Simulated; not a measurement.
The parent structure is BAs in the zinc blende structure (space group F-43m, No. 216; a = 4.7679 Å).

Now apply this change: cell and atoms relaxed at a pressure of 15 GPa.

Levels (PAW): PBEsol (420 eV, no spin-orbit coupling); HSE06 (420 eV, no spin-orbit coupling).

The geometry is relaxed with PBEsol.

* **PBEsol band gap**: 0.99 eV

Task: What does HSE06 give at this geometry for the band gap?

Result: The band gap rises by 0.74 eV (0.99 eV → 1.73 eV).

Single points use the geometry relaxed with PBEsol. HSE06 gaps are upper bounds (no full band path). Load acts through the strain it causes; cell and atoms are relaxed under it. No phonon test of stability was made. Competing high-pressure phases were not computed.
